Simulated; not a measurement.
Consider a 12-atom supercell of MoSe₂ in the 2H-MoS2 type structure (space group P6_3/mmc, No. 194; a = 3.3049 Å, c = 13.0914 Å; layered, stacked along the Cartesian z axis) at its relaxed geometry.

The values are results of DFT with r2SCAN+rVV10, PAW potentials and a 500 eV plane-wave cutoff, scalar-relativistic without spin-orbit coupling, earlier PAW set, not measurements.

Base values:

```
Property    Value
--------  -------
Pressure  0.0 GPa
```

Now apply this change: a neutral Ir on a Se site, atoms relaxed at fixed cell, starting from a slightly rattled geometry.

Q: What happens to the pressure, largest displacement of a host atom from its site in the perfect cell and shift of the substituted atom off its lattice site?

A: The pressure goes from zero to -1.2 GPa; the largest displacement of a host atom from its site in the perfect cell is 0.20 Å; the shift of the substituted atom off its lattice site amounts to 0.19 Å.

The magnetic state is the one reached from the starting moments; the real material's order can differ, and small cells can't hold many antiferromagnetic ones. In so small a cell the defect repeats every few ångströms: this is an ordered compound, not a dilute defect. A case with no gap was solved on a k-mesh chosen for an insulator, which is coarse for it. The defect cell is spin-polarised and ends with 1.0 μB.
